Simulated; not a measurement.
The program is run on TlBiS2 (R-3m, 4 atoms in the cell), and the run fails. The aim is a self-consistent single point with DFT, revPBE, plane waves, default PAW files made with PBE.

Cell that was meant: a = 7.6661 Å, b = 7.6661 Å, c = 7.6661 Å, α = 31.05°, β = 31.05°, γ = 31.05°.

Part of the input:

Input:
```yaml
    - { symbol: Bi, position_ang: [0.00000000, 0.00000000, 0.00000000] }
    - { symbol: S, position_ang: [0.00000000, 0.00000026, 5.73921306] }
    - { symbol: S, position_ang: [-0.00000000, 0.00000074, 16.13278794] }
hamiltonian:
  xc: revpbe
  pseudopotentials: { kind: paw }
scf:
```

Output (repeated stretches shortened):

```
Error: YAML parse error: missing field `kpoints`
```

Question: From the messages shown, name the fault and mend the input.

Answer: The fault is no k-points given. The sampling of the Brillouin zone has to be given; no usable mesh follows from the cell alone here. To fix it, add the k-points. The program stopped before any SCF iteration.

An input that runs soundly differs in these lines (not the only fix; some lines may just follow from the change or write a value another way):
```diff
+kpoints:
+  mp_grid: { grid: [6, 6, 6], shift: [0.5, 0.5, 0.5] }
```

With that input, the run converged in 10 iterations: free energy E − TS (on the zero of these files) -25673.1994 eV; top of the valence band (on the code's own zero) 8.06 eV; gap on the k-point mesh 0.58 eV; pressure 3.72 GPa; largest force (vector length) 0.114 eV/Å (DFT, revPBE, plane waves, default PAW files made with PBE).

On the sound input: the starting cell comes from a database of published, mostly measured structures (it also holds non-ambient and calculated ones), without a prior relaxation at this level. Spin-orbit coupling is off. With a pressure of about 4 GPa the cell is away from its equilibrium volume at this level. The program's pressure includes its estimate of the finite-basis (Pulay) stress. The shifted mesh does not hold Γ, so a gap read on it misses any band edge there.
